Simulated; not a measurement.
The parent structure is SnSe2 in the CdI2 type structure (space group P-3m1, No. 164; a = 3.794 Å, c = 5.742 Å; layered, stacked along the Cartesian z axis).

Levels (PAW, earlier PAW set): PBEsol-D3(BJ) (420 eV, spin-orbit coupling left out); r2SCAN (500 eV, no spin-orbit coupling).

The geometry is relaxed with PBEsol-D3(BJ).

| Item | Value |
|---|---|
| PBEsol-D3(BJ) band gap | zero |
| PBEsol-D3(BJ) smallest direct gap | 0.68 eV |
| PBEsol-D3(BJ) gap character | absent |

Task: Predict the band gap, smallest direct gap and gap character from r2SCAN.

Result: The band gap goes from zero to 0.37 eV; the smallest direct gap rises by 0.49 eV (0.68 eV → 1.17 eV); the gap character becomes indirect, K–Γ (79 % along) → k = (0, 0.400, 1/3) in the run's primitive reciprocal basis (PBEsol-D3(BJ): absent).

Single points use the geometry relaxed with PBEsol-D3(BJ). Whether these cells are dynamically stable was not tested. The final runs are not spin-polarised. Gaps under 0.05 eV, about the width of the smearing, are given as zero. The zero or small gap of SnSe2 can change with the level of theory.
